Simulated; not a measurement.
## A computed series for HfN: response to strain

Base system: HfN in the rock salt structure (space group Fm-3m, No. 225; a = 4.548 Å; relaxed with 0.1 eV smearing). Axes: x, y, z lie along the cube axes.

Strains are applied to the cell and any free atomic positions relax; under stress the whole cell relaxes.

Levels (PAW, earlier PAW set): PBE (420 eV, scalar-relativistic without spin-orbit coupling); r2SCAN (500 eV, spin-orbit coupling left out).

The base cell above is that of PBE; each level relaxes its own structures.

Notes on the quantities. energy relative to the base: free energy F.

| case | energy relative to the base, PBE | energy relative to the base, r2SCAN |
|---|---|---|
| isotropic strain +0.90 % | +6.8 meV/atom | +7.2 meV/atom |
| uniaxial strain ε_yy = −4.11 % | +42 meV/atom | +44 meV/atom |
| uniaxial stress, 3 GPa tension along x | +0.6 meV/atom | +0.6 meV/atom |
| tensor shear ε_yz = +3.47 % | +21 meV/atom | +23 meV/atom |
| uniaxial stress, 5 GPa compression along z | +1.6 meV/atom | +1.5 meV/atom |

The two levels differ by at most about 2.0 meV/atom. They put the cases in the same order.

Stability under load was not tested beyond the relaxation. All final runs are without spin polarisation. An odd electron count without spin: HfN.
